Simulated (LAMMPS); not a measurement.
Quenches at 1e+12 K/s across the composition of Cu (fcc) with a share x of Cu sites Ni; each row starts from its own melt temperature.

All values are model results, not measurements: classical MD, pair style eam, the elements' _u3.eam files (universal-3 set of Foiles, Baskes and Daw) (LAMMPS).

```csv
x,density,state
0.25,8.75 g/cm³ (one sample),crystallised
0.5,8.72 g/cm³ (one sample),crystallised
0.75,8.76 g/cm³ (one sample),crystallised
```

Densities are at 300 K and zero pressure, after the quench.

Caution: the cell keeps the atom count and shape of the starting crystal, which eases freezing. The samples crystallised with defects, and the one at x = 0.5 lies furthest above its perfect crystal in energy and volume. The small dip in density there reflects these defects, not a trend with composition.
